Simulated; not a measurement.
SiS2 (Ibam, No. 72) was calculated with r²SCAN (plane waves, PAW).

Numerical settings: plane-wave cutoff 560 eV, 8×8×8 k mesh, Fermi–Dirac smearing 0.01 eV, scalar-relativistic PAW data made under PBE.

Computed at the level's own relaxed cell.

Question: Estimate the smallest direct gap on the k points sampled, direct gap at Γ, band gap, bulk modulus and volume per atom that the calculation returns.

Answer: 
- smallest direct gap on the k points sampled = 3.61 eV
- direct gap at Γ = 4.50 eV
- band gap = 3.30 eV (indirect)
- bulk modulus = 5.82 GPa
- volume per atom = 26.55 Å³/atom

Note: the volume lies 8 % above that of the published cell; the bulk modulus comes from volumes at which shape and atoms were relaxed.

Static lattice: no zero-point or thermal effects.

It cost around 19 core-minutes (rough) of CPU time.

The program is an electronic-structure code.
